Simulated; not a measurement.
## Step by step: formation energy of Ti3CuC2 (P6₃/mmc) from the elements

Subject: the formation energy of Ti3CuC2 (P6₃/mmc) from the elements. Reaction: 2 C (graphite) + Cu (fcc) + 3 Ti (hcp) → Ti3CuC2 (P6₃/mmc). The sign is products less reactants. The value is per atom of the solid.

Ti3CuC2 (P6₃/mmc), 12 atoms in the cell; this is a structure built by hand that this text hasn't matched to a measured one; spin state with PBE: run without spin. Conventional cell: a = b = 3.0308 Å, c = 17.6274 Å, α = β = 90.00°, γ = 120.00°.

The program with PAW potentials; structures come from PBE+D3(BJ) relaxations, nuclei static, no net charge. The program runs with its PAW set soft_1. Other levels take these structures. The lattices are those relaxed with PBE+D3(BJ), so at other levels the solids can be strained, which adds to the spread.

Total energies of the cells in eV, at zero smearing width. They compare only within one column; the weights balance every element.

| cell | atoms | weight | PBE+D3(BJ) | PBEsol |
|---|---|---|---|---|
| Ti3CuC2 (P6₃/mmc) | 12 | +1 | -29264.93484 | -29015.26682 |
| C (graphite) | 4 | −1 | -1004.33948 | -986.75990 |
| Cu (fcc) | 1 | −2 | -6625.77745 | -6588.78050 |
| Ti (hcp) | 2 | −3 | -5000.57072 | -4947.79651 |

PBE+D3(BJ): (-29264.93484) − (-1004.33948) − 2 × (-6625.77745) − 3 × (-5000.57072) = -7.328 eV; dividing by 12 atoms gives -0.61 eV/atom.

PBEsol: (-29015.26682) − (-986.75990) − 2 × (-6588.78050) − 3 × (-4947.79651) = -7.556 eV; dividing by 12 atoms gives -0.63 eV/atom.

What follows from the PBE+D3(BJ) value: A formula unit of Ti3CuC2 has 6 atoms, so it forms with -0.6107 × 6 = -3.664 eV, or -353.5 kJ/mol at 96.485 kJ/mol per eV.
